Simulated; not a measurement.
Results of HSE06 (PAW) for BaF2 (P6₃/mmc, No. 194, 6 atoms in the cell; start mp-8644; a measured phase of this formula has another space group).

Numerical settings: plane-wave cutoff 460 eV, 6×6×4 k mesh (along the axes of the cell as run), Fermi–Dirac smearing 0.01 eV, scalar-relativistic PAW data made under PBE.

Cell (relaxed with PBEsol):

```cif
data_Ba2F4
_chemical_formula_sum 'Ba2 F4'
_space_group_name_H-M_alt 'P 1'
_space_group_IT_number 1
_cell_length_a 4.35747
_cell_length_b 4.35747
_cell_length_c 5.99551
_cell_angle_alpha 90.000
_cell_angle_beta 90.000
_cell_angle_gamma 120.000
loop_
_space_group_symop_operation_xyz
  'x, y, z'
loop_
_atom_site_label
_atom_site_type_symbol
_atom_site_fract_x
_atom_site_fract_y
_atom_site_fract_z
_atom_site_occupancy
Ba1 Ba 0.33333 0.66667 0.25000 1
Ba2 Ba 0.66667 0.33333 0.75000 1
F1 F 0.00000 0.00000 0.50000 1
F2 F 0.00000 0.00000 0.00000 1
F3 F 0.66667 0.33333 0.25000 1
F4 F 0.33333 0.66667 0.75000 1
```

Problem. Estimate the band gap, smallest direct gap on the k points sampled and Γ–Γ gap that the calculation returns.

Solution. 
* **band gap**: 8.12 eV (on the SCF k mesh)
* **smallest direct gap on the k points sampled**: 8.32 eV
* **Γ–Γ gap**: 8.52 eV

Note: cell and atoms aren't relaxed at this level (pressure 2.7 GPa).

Spin–orbit coupling is not included.

Computed values are for the static lattice.

A start named mp-… is a Materials Project structure, which need not be a measured phase.

The program is a quantum-chemistry and plane-wave code.
